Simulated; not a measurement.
CF2 on the 1x1 (0001) surface of hexagonal WC (cut with top plane W), one in a 2x2 cell, energies for each (29.6 Å²). Energies are against CF4(g) − F2(g), without zero-point or thermal terms; each row is named by its start.

Host crystal: hexagonal WC, a metal or without a clear band gap (PBE).

Computed with PBE (plane waves to 420 eV, PAW).

Slab: 31 atoms, 8.4 Å thick at the start under the adsorbate (thin: gaps and levels are the slab's own); k 6x6x1, smearing 0.1 eV, dipole-corrected; 12 atoms held, the rest relaxed; each run with such symmetry as its start has; no spin, no spin-orbit, no U, no dispersion correction.

A negative adsorption energy means that the adsorbate is more stable on the surface than in its reference. Starts that drift may end in the same place. Heights count from the host atoms within 0.3 Å of the top one.

| starting site | E_ads (eV) | height (Å) | nearest host atom (Å) | bonded to | Δ work function (eV) | lateral drift (Å) |
|---|---|---|---|---|---|---|
| top W | 5.03 | 1.51 | W 2.10 | 3 W | 0.31 | 1.5 |
| over C at depth 1.4 Å | 5.03 | 1.51 | W 2.10 | 3 W | 0.31 | 0.2 |
| hollow W-W-W | 5.24 | ? | W 2.07 | 3 W | 0.13 | 0.3 |
| bridge W-W (span 2.9 Å) (the adsorbate came apart) | 3.54 | 1.32 | W 2.06 | 4 W | 1.35 | 0.4 |

Q: What belongs in the gaps?

A: 
- hollow W-W-W, height (Å): 1.59
